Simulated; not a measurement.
PBE-D3(BJ) against PBEsol-D3(BJ): WS2, 1 layer

Start from WS₂ in the 2H-MoS2 type structure (space group P6_3/mmc, No. 194; a = 3.1541 Å, c = 12.1373 Å; layered, stacked along the Cartesian z axis).

(Cell as relaxed with PBE-D3(BJ).)

Levels (PAW): PBE-D3(BJ) (420 eV, scalar-relativistic without spin-orbit coupling); PBEsol-D3(BJ) (420 eV, no SOC).

Each level relaxes its own structure.

| base | PBE-D3(BJ) | PBEsol-D3(BJ) |
|---|---|---|
| volume per atom | 17.43 Å³ | 16.49 Å³ |
| lattice parameter a | 3.154 Å | 3.115 Å |
| band gap | 0.88 eV | 0.65 eV |

The change: a free-standing slab of 1 layer (3 atoms, 3 a layer) is cut normal to the stacking axis, with 15 Å of vacuum and the in-plane cell relaxed.

| quantity | PBE-D3(BJ) | PBEsol-D3(BJ) |
|---|---|---|
| band gap | 1.92 eV | (withheld) |
| shortest interatomic distance | 2.411 Å | (withheld) |
| excess energy per area of both faces (slab less bulk energy over the cell's area: twice a surface energy) | 0.56 J/m² | (withheld) |
| in-plane lattice parameter a | 3.159 Å | (withheld) |

Question: Predict the PBEsol-D3(BJ) column.

Answer: 
- band gap, PBEsol-D3(BJ): 1.99 eV
- shortest interatomic distance, PBEsol-D3(BJ): 2.393 Å
- excess energy per area of both faces (slab less bulk energy over the cell's area: twice a surface energy), PBEsol-D3(BJ): 0.89 J/m²
- in-plane lattice parameter a, PBEsol-D3(BJ): 3.124 Å

PBE-D3(BJ)'s band gap lies 0.07 eV below PBEsol-D3(BJ)'s; PBE-D3(BJ)'s shortest interatomic distance lies 0.018 Å above PBEsol-D3(BJ)'s (0.8 %); PBE-D3(BJ)'s excess energy per area of both faces lies 0.335 J/m² below PBEsol-D3(BJ)'s; PBE-D3(BJ)'s in-plane lattice parameter a lies 0.0356 Å above PBEsol-D3(BJ)'s. Neither level is exact; PBEsol-D3(BJ) is the comparison here, not a measurement.

Slab and bulk use different k-meshes, which limits the precision of the excess energy. With W present, leaving out spin-orbit coupling can change the band edges. No phonon test of stability was made.
